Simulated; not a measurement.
The reference is MnSi (space group P2_13, No. 198; a = 4.560 Å; ferromagnetic). Axes: x, y, z lie along the cube axes.

The values are results of r2SCAN (plane waves to 500 eV, PAW, without spin-orbit coupling), earlier PAW set, not measurements. Real MnSi is a weak itinerant magnet with a long-period helical order, and its measured ordered moment per Mn is far smaller than the moments calculated here.

For the base:

| Item | Value |
|---|---|
| Band gap | zero |
| Largest site moment | 2.19 μB |

Modification: compressive biaxial strain of 4.44 % in the plane normal to [001], as in epitaxy on a mismatched substrate; the out-of-plane cell vector and the atoms relax.

**Question.** Estimate the effect on the band gap.

**Answer.** The band gap remains zero.

**Question.** Predict the new largest site moment.

**Answer.** The largest site moment drops by 0.16 μB to 2.03 μB.

Other magnetic orders, which the real material may have, were not ruled out. Without a gap, meshes like the base's 10×10×10 leave anisotropic stresses uncertain by several tenths of a GPa, and small strain energies with them. No phonon test of stability was made.

The program is a code for electronic structure.
